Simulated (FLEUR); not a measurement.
Troubleshooting FLEUR: a failed run on Os (P6_3/mmc, 4 atoms in the cell). The aim is a self-consistent single point with DFT, LDA (Vosko-Wilk-Nusair), all-electron FLAPW (FLEUR), scalar-relativistic valence.

Cell that was meant: a = 2.7638 Å, b = 2.7638 Å, c = 8.8927 Å, α = 90.00°, β = 90.00°, γ = 120.00°.

Part of the input:

```xml
   </comment>
   <calculationSetup>
      <cutoffs Kmax="4.2" Gmax="12.6" GmaxXC="12.6" numbands="0"/>
      <scfLoop itmax="80" minDistance="0.00001" maxIterBroyd="40" imix="anderson" alpha="0.05" precondParam="0.0" spinf="2.0"/>
      <coreElectrons ctail="T" frcor="F" kcrel="0" coretail_lmax="0"/>
      <xcFunctional name="vwn" relativisticCorrections="F"/>
      <magnetism jspins="1"/>
```

Output (repeated stretches shortened):

```
inp.xml:8: Schemas validity error : Element 'scfLoop', attribute 'imix': [facet 'enumeration'] The value 'anderson' is not an element of the set {'straight', 'Broyden1', 'Broyden2', 'Anderson', 'Pulay', 'rPulay', 'pPulay', 'aPulay'}.
      Welcome to FLEUR        (www.flapw.de)
      MaX-Release 8.1          (www.max-centre.eu)
**************FLEUR-Error*****************
Error message: XML document cannot be validated against Schema.
Error occurred in subroutine: xml%ValidateDoc
Hint: If there are no details listed above this message use 'xmllint --xinclude --schema FleurInputSchema.xsd inp.xml'.
Error from PE:0/1
 Last known location:
```

**Question.** Read the log: what does the program object to, and what is the fix?

**Answer.** The fault is the value of `imix`, not the key itself. The program does not accept "anderson", because the allowed values are case-sensitive. To fix it, write "Anderson", as in the list that the log prints. The program stopped before any SCF iteration.

The sound input it was made from differs as follows (other fixes are possible):
```diff
-      <scfLoop itmax="80" minDistance="0.00001" maxIterBroyd="40" imix="anderson" alpha="0.05" precondParam="0.0" spinf="2.0"/>
+      <scfLoop itmax="80" minDistance="0.00001" maxIterBroyd="40" imix="Anderson" alpha="0.05" precondParam="0.0" spinf="2.0"/>
```

With that input, the run converged in 17 iterations: free energy E − TS -1879999.8986 eV; Fermi level (on the code's own zero) 17.19 eV (DFT, LDA (Vosko-Wilk-Nusair), all-electron FLAPW (FLEUR), scalar-relativistic valence).

On the sound input: the starting cell was generated: these elements placed on a structure prototype, without a prior relaxation; it need not be a known phase or ordering of this composition. Its lattice was rescaled by a random factor within 2.5 % of one. Spin polarisation is off. Values depend on the basis (sphere radii, cutoffs, local orbitals), which need not be converged.
